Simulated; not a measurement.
## What each level gives and costs: K2S (Fm-3m, 3 atoms in the cell)

```yaml
crystal:
  lattice:
    - [0.00000, 3.66839, 3.66839]
    - [3.66839, 0.00000, 3.66839]
    - [3.66839, 3.66839, 0.00000]
  atoms:
    - { symbol: K, position: [0.75000, 0.75000, 0.75000] }
    - { symbol: K, position: [0.25000, 0.25000, 0.25000] }
    - { symbol: S, position: [0.00000, 0.00000, 0.00000] }
```

Program: an electronic-structure code, PAW files made with PBE; each row names its functional.

Base settings: basis.ecutwfc = 30.9 Ry; kpoints.mp_grid.grid = 6 6 6; hamiltonian.xc = hse06; hamiltonian.pseudopotentials = {kind: paw} (the program's default PAW files); scf.occupations.method = gaussian; scf.occupations.width = 0.0007 Ry.

Differences are taken from HSE06, a reference of convenience: it is no measurement, and no ranking of the functionals follows.

Core times come from one kind of shared machine and are given to one figure; runs under 30 s give none.

The starting cell comes from a database of computed structures (which also holds hypothetical and non-ambient phases and stackings), without a prior relaxation at this level. Its lattice was rescaled by a random factor within 2.5 % of one. The program's pressure includes its estimate of the finite-basis (Pulay) stress.

| level | gap on the mesh less reference (eV) | pressure less reference (GPa) | core time / reference (rough) |
|---|---|---|---|
| PBE | -0.938 | 0.31 | – |
| PBE0 | 0.698 | -0.03 | 1 |
| HSE06 | 0.000 | 0.00 | 1 |

Keys are those of the program.
